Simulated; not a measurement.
## GaN: response to strain

The parent structure is GaN in the wurtzite structure (space group P6_3mc, No. 186; a = 3.219 Å, c = 5.244 Å). Axes: x lies along a and z along c of the hexagonal cell.

Strains are applied to the cell and any free atomic positions relax; under biaxial strain the out-of-plane vector relaxes too; under stress the whole cell relaxes.

The values are results of an electronic-structure code, PBE, PAW, cutoff 420 eV, spin-orbit coupling left out, earlier PAW set, not measurements.

Notes on the quantities. pressure: mean of the normal stresses, compression positive.

```json
[
 {"case": "base", "volume per atom": "11.76 Å³", "band gap": "1.71 eV", "electron mass": "0.14 mₑ along c, 0.16 mₑ across (at Γ)", "pressure": "0.00 GPa"},
 {"case": "biaxial strain −3.37 %, plane normal [001], relaxed out of plane", "volume per atom": "___", "band gap": "1.80 eV", "electron mass": "0.15 mₑ out of plane, 0.19 mₑ in plane (at Γ)", "pressure": "___"},
 {"case": "biaxial strain −1.74 %, plane normal [001], relaxed out of plane", "volume per atom": "11.44 Å³", "band gap": "1.78 eV", "electron mass": "0.15 mₑ out of plane, 0.17 mₑ in plane (at Γ)", "pressure": "4.97 GPa"},
 {"case": "biaxial strain +0.79 %, plane normal [001], relaxed out of plane", "volume per atom": "11.91 Å³", "band gap": "1.64 eV", "electron mass": "0.14 mₑ out of plane, 0.15 mₑ in plane (at Γ)", "pressure": "-2.04 GPa"},
 {"case": "biaxial strain +0.95 %, plane normal [001], relaxed out of plane", "volume per atom": "11.93 Å³", "band gap": "1.62 eV", "electron mass": "0.14 mₑ out of plane, 0.15 mₑ in plane (at Γ)", "pressure": "-2.44 GPa"},
 {"case": "isotropic strain −0.87 %", "volume per atom": "11.46 Å³", "band gap": "1.88 eV", "electron mass": "0.16 mₑ along c, 0.17 mₑ across (at Γ)", "pressure": "4.78 GPa"},
 {"case": "isotropic strain −0.69 %", "volume per atom": "11.52 Å³", "band gap": "1.85 eV", "electron mass": "0.15 mₑ along c, 0.17 mₑ across (at Γ)", "pressure": "3.74 GPa"},
 {"case": "uniaxial stress, 1 GPa compression along x", "volume per atom": "11.74 Å³", "band gap": "1.70 eV", "electron mass": "0.14 mₑ along z, 0.16 mₑ across (at Γ)", "pressure": "–"},
 {"case": "uniaxial stress, 2 GPa tension along x", "volume per atom": "11.81 Å³", "band gap": "1.67 eV", "electron mass": "0.14 mₑ along z, 0.16 mₑ across (at Γ)", "pressure": "–"},
 {"case": "tensor shear ε_xy = −2.34 %", "volume per atom": "11.75 Å³", "band gap": "1.56 eV", "electron mass": "0.14 mₑ along z, 0.16 mₑ across (at Γ)", "pressure": "0.03 GPa"}
]
```

### Question
What belongs in the blanks?

### Answer

- biaxial strain −3.37 %, plane normal [001], relaxed out of plane, volume per atom: 11.15 Å³
- biaxial strain −3.37 %, plane normal [001], relaxed out of plane, pressure: 10.21 GPa

Masses are band curvatures over ±0.01 Å⁻¹ around the edge. Beyond what the load breaks, stability against distortions was not tested.
